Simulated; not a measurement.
# By hand: energy of one form of AgI over another

Subject: the energy of one form of AgI over another. The value is E(A) − E(B), in meV per atom.

A: AgI (wurtzite, P6₃mc), 4 atoms in the cell. Conventional cell: a = 4.6909 Å, b = 4.6909 Å, c = 7.6476 Å, α = 90.00°, β = 90.00°, γ = 120.00°.

B: AgI (rock salt, Fm-3m), 2 atoms in the cell; this is a cell whose start was taken from, or built on, an entry of a structure database, and that this text hasn't matched to a measured one.
```
AgI
1.0
    0.00000     3.07917     3.07917
    3.07917     0.00000     3.07917
    3.07917     3.07917     0.00000
Ag I
1 1
Direct
  0.00000   0.00000   0.00000
  0.50000   0.50000   0.50000
```

The program with PAW potentials; structures come from PBE relaxations, nuclei static, no net charge. The program runs with its default PAW set. Other levels take these structures. The lattices are those relaxed with PBE, so at other levels the solids can be strained, which adds to the spread. A dispersion term (D3(BJ), or D4 for r2SCAN) was computed beside these levels and is taken off wherever the name lacks it. The runs are scalar-relativistic, without spin-orbit coupling.

Total energies of the cells in eV, at zero smearing width. They compare only within one column; the weights balance every element.

```tsv
cell	atoms	weight	PBE	PBE+D3(BJ)
A: AgI (wurtzite)	4	+1	-30208.01139	-30209.21245
B: AgI (rock salt)	2	−2	-15103.81926	-15104.60942
```

PBE: (-30208.01139) − 2 × (-15103.81926) = -0.373 eV; dividing by 4 atoms gives -93 meV/atom.

PBE+D3(BJ): (-30209.21245) − 2 × (-15104.60942) = 0.006 eV; dividing by 4 atoms gives 2 meV/atom.

What follows from the PBE value: Against the thermal energy at 300 K, k_BT = 25.9 meV, the difference of 93.2 meV per atom is 3.6 k_BT. To turn the order at 1000 K, where k_BT = 86.2 meV, the higher one would need 1.1 k_B per atom more entropy.
